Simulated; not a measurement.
rock salt PbSe, (110) cell, on its own PBE lattice.

```yaml
crystal:
  lattice:
    - [4.39734, 0.00000, 0.00000]
    - [0.00000, 6.21457, 0.00000]
    - [0.00000, 0.00000, 4.39734]
  atoms:
    - { symbol: Pb, position: [0.00000, 0.00000, 0.00000] }
    - { symbol: Se, position: [0.00000, 0.50000, 0.00000] }
    - { symbol: Pb, position: [0.50000, 0.50000, 0.50000] }
    - { symbol: Se, position: [0.50000, 0.00000, 0.50000] }
```

Values marked by level come from PBE (plane waves to 420 eV, PAW); r2SCAN (plane waves to 500 eV, PAW); PBE with spin-orbit coupling (plane waves to 420 eV, PAW); HSE06 (plane waves to 420 eV, PAW); HSE06 with spin-orbit coupling (plane waves to 420 eV, PAW). Geometries and values that name no level are of the first. Values not marked SOC have no spin–orbit coupling. Its k-point mesh 7×5×7, Fermi–Dirac width 0.01 eV. HSE06 ran on meshes of its own (5×3×5, 4×3×4); its edges and gaps are taken over the mesh and over extra points off it, mostly where PBE has its edges.

All levels ran on one geometry.

```json
[
 {"level": "PBE", "mesh": "7×5×7", "gap (eV)": "0.43", "valence edge over the mean potential (eV)": "2.77", "conduction edge (eV)": "3.20"},
 {"level": "r2SCAN", "mesh": "7×5×7", "gap (eV)": "0.72", "valence edge over the mean potential (eV)": "2.61", "conduction edge (eV)": "3.34"},
 {"level": "HSE06", "mesh": "5×3×5", "gap (eV)": "0.85", "valence edge over the mean potential (eV)": "2.48", "conduction edge (eV)": "3.33"},
 {"level": "PBE+SOC", "mesh": "7×5×7", "gap (eV)": "0.06", "valence edge over the mean potential (eV)": "–", "conduction edge (eV)": "–"},
 {"level": "HSE06+SOC", "mesh": "4×3×4", "gap (eV)": "0.28", "valence edge over the mean potential (eV)": "2.50", "conduction edge (eV)": "2.78"}
]
```
